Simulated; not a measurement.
# By hand: formation energy of SiO (Pnma) from the elements

Consider the formation energy of SiO (Pnma) from the elements. Reaction: Si (diamond) + 1/2 O2 (gas) → SiO (Pnma). The sign is products less reactants. The value is per atom of the solid.

SiO (Pnma), 8 atoms in the cell; this is a structure built by hand that this text hasn't matched to a measured one; metallic (partly filled levels) with PBE. Conventional cell: a = 8.033 Å, b = 2.596 Å, c = 4.508 Å, α = 90.00°, β = 90.00°, γ = 90.00°.

The program with PAW potentials; structures come from PBE+D3(BJ) relaxations, nuclei static, no net charge. The program runs with its PAW set soft_1. Other levels take these structures. The lattices are those relaxed with PBE+D3(BJ), so at other levels the solids can be strained. Space groups of crystals are read within 0.01 Å.

Total energies of the cells in eV, at zero smearing width. They compare only within one column; the weights balance every element.

| cell | atoms | weight | r2SCAN+D4 |
|---|---|---|---|
| SiO (Pnma) | 8 | +1 | -4832.94992 |
| Si (diamond) | 2 | −2 | -1278.36985 |
| O2 (gas) | 2 | −2 | -1131.97467 |

r2SCAN+D4: (-4832.94992) − 2 × (-1278.36985) − 2 × (-1131.97467) = -12.261 eV; dividing by 8 atoms gives -1.53 eV/atom.

What follows from the r2SCAN+D4 value: A formula unit of SiO has 2 atoms, so it forms with -1.5326 × 2 = -3.065 eV, or -295.7 kJ/mol at 96.485 kJ/mol per eV.
